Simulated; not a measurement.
Base system: BaTe in the rock salt structure (space group Fm-3m, No. 225; a = 6.941 Å). Axes: x, y, z lie along the cube axes.

Structures relaxed with PBEsol (PAW, scalar-relativistic without spin-orbit coupling).

Base:

Simulated powder pattern, Co Kα, λ = 1.79026 Å (kinematic, ideal powder, no thermal factors, no anomalous dispersion; the 14 strongest lines at most, above 2 %, up to 2θ = 90°):

```
2θ (°)  I/Imax (%)    hkl
------  ----------  -----
29.89          100  (200)
42.78           77  (220)
53.07           27  (222)
62.10           13  (400)
70.44           36  (420)
78.36           27  (422)
```

Modification: biaxial strain −1.25 %, plane normal [111], relaxed out of plane (Cartesian); in-plane vectors clamped, the third vector and the atoms free.

Question: Predict the new powder pattern.

Answer: 
Simulated powder pattern, Co Kα, λ = 1.79026 Å (kinematic, ideal powder, no thermal factors, no anomalous dispersion; the 14 strongest lines at most, above 2 %, up to 2θ = 90°):

```csv
2θ (°),I/Imax (%),hkl
30.02,100,(200)
42.59,39,(220)
43.35,37,(2 0 -2)
52.33,7.2,(222)
53.63,20,(2 2 -2)
62.40,13,(400)
70.23,18,(420)
71.33,18,(4 0 -2)
77.42,7.1,(422)
79.02,14,(4 2 -2)
79.55,6.6,(2 2 -4)
```

The indices refer to the base's conventional cell; one index is shown for lines that coincide. The space group is now R-3m (No. 166).

No phonon test of stability was made.
